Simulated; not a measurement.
**A hop of interstitial Rb in RbAlF4 (P4/mbm), charge state +1**

Consider interstitial Rb in RbAlF4 (P4/mbm), charge state +1. The numbers are results of PBE, PAW (plane waves to 420 eV), not measurements.

96-site cell at the relaxed PBE lattice, the Γ point alone, smearing 0.01 eV, spin-restricted, no finite-size correction. No zero-point or tunnelling terms. The charge state is imposed; whether it is stable for some Fermi level was not computed. Sites that were not tried may lie lower.

Barriers: single points on a 2×2×2 k-point mesh shifted by half a step at the bands' geometries.

| Route | Start site over the lowest site run (eV) | Hop (Å) | Forward barrier (eV) | Backward barrier (eV) | Neighbours at the start | Neighbours at the saddle | Saddle order | Forward, on the band's own sampling (eV) |
|---|---|---|---|---|---|---|---|---|
| a concerted move, in which Rb travels most | 0.00 | 3.68 | 0.83 | 0.83 | 4 Al at 3.28; 2 F at 2.58, 4 F at 2.66, 2 F at 2.74; Rb at 2.87 Å | 2 F at 2.47, F at 2.55, 2 F at 2.77; Rb at 2.89, Rb at 3.00 Å | inconclusive, on a symmetry element | 0.82 |

Paths come from CI-NEB runs.  A band can be held on a symmetry element, so unchecked saddle points there may be too high.

The whole set of runs took about 1.4 core-hours (a rough figure).
